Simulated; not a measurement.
A structure of IrO2 (rutile start, 48-atom cell) (held in this type by symmetry, stable or not) off equilibrium:

```xyz
48
Lattice="9.0800 0.0000 0.0000 0.0000 9.0800 0.0000 0.0000 0.0000 6.3800" Properties=species:S:1:pos:R:3 pbc="T T T"
Ir     0.0000     0.0000     0.0000
Ir     0.0000     0.0000     3.1900
Ir     0.0000     4.5400     0.0000
Ir     0.0000     4.5400     3.1900
Ir     4.5400     0.0000     0.0000
Ir     4.5400     0.0000     3.1900
Ir     4.5400     4.5400     0.0000
Ir     4.5400     4.5400     3.1900
Ir     2.2700     2.2700     1.5950
Ir     2.2700     2.2700     4.7850
Ir     2.2700     6.8100     1.5950
Ir     2.2700     6.8100     4.7850
Ir     6.8100     2.2700     1.5950
Ir     6.8100     2.2700     4.7850
Ir     6.8100     6.8100     1.5950
Ir     6.8100     6.8100     4.7850
O      1.3847     1.3847     0.0000
O      1.3847     1.3847     3.1900
O      1.3847     5.9247     0.0000
O      1.3847     5.9247     3.1900
O      5.9247     1.3847     0.0000
O      5.9247     1.3847     3.1900
O      5.9247     5.9247     0.0000
O      5.9247     5.9247     3.1900
O      0.8853     3.6547     1.5950
O      0.8853     3.6547     4.7850
O      0.8853     8.1947     1.5950
O      0.8853     8.1947     4.7850
O      5.4253     3.6547     1.5950
O      5.4253     3.6547     4.7850
O      5.4253     8.1947     1.5950
O      5.4253     8.1947     4.7850
O      3.6547     0.8853     1.5950
O      3.6547     0.8853     4.7850
O      3.6547     5.4253     1.5950
O      3.6547     5.4253     4.7850
O      8.1947     0.8853     1.5950
O      8.1947     0.8853     4.7850
O      8.1947     5.4253     1.5950
O      8.1947     5.4253     4.7850
O      3.1553     3.1553     0.0000
O      3.1553     3.1553     3.1900
O      3.1553     7.6953     0.0000
O      3.1553     7.6953     3.1900
O      7.6953     3.1553     0.0000
O      7.6953     3.1553     3.1900
O      7.6953     7.6953     0.0000
O      7.6953     7.6953     3.1900
```

Level of theory: PBE (plane waves to 420 eV, PAW). Scalar-relativistic, without spin–orbit coupling. Its k-point mesh 4×4×5, Fermi–Dirac width 0.05 eV.

Q: What forces act on the atoms (eV/Å, in the order given), and what is the pressure?

A: 
```csv
atom,Fx,Fy,Fz
Ir1,0.000,0.000,0.000
Ir2,0.000,0.000,0.000
Ir3,0.000,0.000,0.000
Ir4,0.000,0.000,0.000
Ir5,0.000,0.000,0.000
Ir6,0.000,0.000,0.000
Ir7,0.000,0.000,0.000
Ir8,0.000,0.000,0.000
Ir9,0.000,0.000,0.000
Ir10,0.000,0.000,0.000
Ir11,0.000,0.000,0.000
Ir12,0.000,0.000,0.000
Ir13,0.000,0.000,0.000
Ir14,0.000,0.000,0.000
Ir15,0.000,0.000,0.000
Ir16,0.000,0.000,0.000
O17,0.465,0.465,0.000
O18,0.465,0.465,0.000
O19,0.465,0.465,0.000
O20,0.465,0.465,0.000
O21,0.465,0.465,0.000
O22,0.465,0.465,0.000
O23,0.465,0.465,0.000
O24,0.465,0.465,0.000
O25,-0.465,0.465,0.000
O26,-0.465,0.465,0.000
O27,-0.465,0.465,0.000
O28,-0.465,0.465,0.000
O29,-0.465,0.465,0.000
O30,-0.465,0.465,0.000
O31,-0.465,0.465,0.000
O32,-0.465,0.465,0.000
O33,0.465,-0.465,0.000
O34,0.465,-0.465,0.000
O35,0.465,-0.465,0.000
O36,0.465,-0.465,0.000
O37,0.465,-0.465,0.000
O38,0.465,-0.465,0.000
O39,0.465,-0.465,0.000
O40,0.465,-0.465,0.000
O41,-0.465,-0.465,0.000
O42,-0.465,-0.465,0.000
O43,-0.465,-0.465,0.000
O44,-0.465,-0.465,0.000
O45,-0.465,-0.465,0.000
O46,-0.465,-0.465,0.000
O47,-0.465,-0.465,0.000
O48,-0.465,-0.465,0.000
```

Pressure: -2.29 GPa.
